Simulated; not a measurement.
Start of a relaxation of bcc V (0 0 1) on zinc-blende CuI (0 0 1) (film strained to the substrate, started from cuts of the bulks and a machine-learned relaxation; slabs Cu6I5 and V16, which can lie off the formulas), prepared with a machine-learned potential:…

```yaml
crystal:
  lattice:
    - [4.29921, 0.00000, -0.06216]
    - [0.00000, 4.29921, 0.01618]
    - [-2.61442, 1.55553, 29.12586]
  atoms:
    - { symbol: Cu, position: [0.04963, 0.95691, 0.13573] }
    - { symbol: Cu, position: [0.30454, 0.48624, 0.01116] }
    - { symbol: Cu, position: [0.18181, 0.88306, 0.34269] }
    - { symbol: Cu, position: [0.61684, 0.41958, 0.23956] }
    - { symbol: Cu, position: [0.48794, 0.66957, 0.56409] }
    - { symbol: Cu, position: [0.75767, 0.34928, 0.44519] }
    - { symbol: I, position: [0.99766, 0.47737, 0.08368] }
    - { symbol: I, position: [0.15304, 0.40304, 0.29121] }
    - { symbol: I, position: [0.58396, 0.93986, 0.18693] }
    - { symbol: I, position: [0.29498, 0.31175, 0.49734] }
    - { symbol: I, position: [0.71842, 0.86605, 0.39490] }
    - { symbol: V, position: [0.04874, 0.12899, 0.66106] }
    - { symbol: V, position: [0.54889, 0.62861, 0.66022] }
    - { symbol: V, position: [0.01730, 0.64732, 0.61190] }
    - { symbol: V, position: [0.51275, 0.14855, 0.61064] }
    - { symbol: V, position: [0.12065, 0.09403, 0.76230] }
    - { symbol: V, position: [0.62046, 0.59484, 0.76208] }
    - { symbol: V, position: [0.08421, 0.61150, 0.71171] }
    - { symbol: V, position: [0.58465, 0.11230, 0.71161] }
    - { symbol: V, position: [0.19516, 0.05507, 0.86353] }
    - { symbol: V, position: [0.69519, 0.55548, 0.86349] }
    - { symbol: V, position: [0.15712, 0.57642, 0.81306] }
    - { symbol: V, position: [0.65687, 0.07640, 0.81276] }
    - { symbol: V, position: [0.27122, 0.00706, 0.96346] }
    - { symbol: V, position: [0.76934, 0.50781, 0.96421] }
    - { symbol: V, position: [0.23377, 0.53080, 0.91499] }
    - { symbol: V, position: [0.73394, 0.03094, 0.91400] }
```

Calculation: PBE (plane waves to 420 eV, PAW). Scalar-relativistic, without spin–orbit coupling; the runs are not spin-polarised. Its k-point mesh 7×7×1, Fermi–Dirac width 0.05 eV.

Held fixed: cell quantities a, b, gamma; free forces relaxed under 0.04 eV/Å.

Question: What does it relax into, and how much energy is released?

Answer: The energy falls by 0.636 eV, and the end has space group P1.

```yaml
crystal:
  lattice:
    - [4.29679, 0.00074, -0.15698]
    - [0.00088, 4.29894, 0.05074]
    - [-3.25997, 1.79031, 28.78302]
  atoms:
    - { symbol: Cu, position: [0.98043, 0.94632, 0.12926] }
    - { symbol: Cu, position: [0.36743, 0.49047, 0.01640] }
    - { symbol: Cu, position: [0.19438, 0.83995, 0.34171] }
    - { symbol: Cu, position: [0.58741, 0.39261, 0.23553] }
    - { symbol: Cu, position: [0.41877, 0.71976, 0.56092] }
    - { symbol: Cu, position: [0.80012, 0.28444, 0.44795] }
    - { symbol: I, position: [0.92698, 0.47139, 0.07623] }
    - { symbol: I, position: [0.14060, 0.36599, 0.28861] }
    - { symbol: I, position: [0.53379, 0.91882, 0.18240] }
    - { symbol: I, position: [0.35369, 0.25288, 0.50100] }
    - { symbol: I, position: [0.74752, 0.81088, 0.39481] }
    - { symbol: V, position: [0.02106, 0.16596, 0.65884] }
    - { symbol: V, position: [0.52004, 0.66613, 0.65837] }
    - { symbol: V, position: [0.97384, 0.69165, 0.61556] }
    - { symbol: V, position: [0.47217, 0.19234, 0.61295] }
    - { symbol: V, position: [0.12579, 0.10705, 0.76387] }
    - { symbol: V, position: [0.62575, 0.60750, 0.76377] }
    - { symbol: V, position: [0.07486, 0.63616, 0.71107] }
    - { symbol: V, position: [0.57492, 0.13622, 0.71117] }
    - { symbol: V, position: [0.22116, 0.05586, 0.86624] }
    - { symbol: V, position: [0.72106, 0.55612, 0.86622] }
    - { symbol: V, position: [0.17168, 0.58174, 0.81326] }
    - { symbol: V, position: [0.67218, 0.08097, 0.81374] }
    - { symbol: V, position: [0.31251, 0.01708, 0.96178] }
    - { symbol: V, position: [0.81577, 0.51422, 0.96439] }
    - { symbol: V, position: [0.27176, 0.53321, 0.91896] }
    - { symbol: V, position: [0.77108, 0.03315, 0.91851] }
```
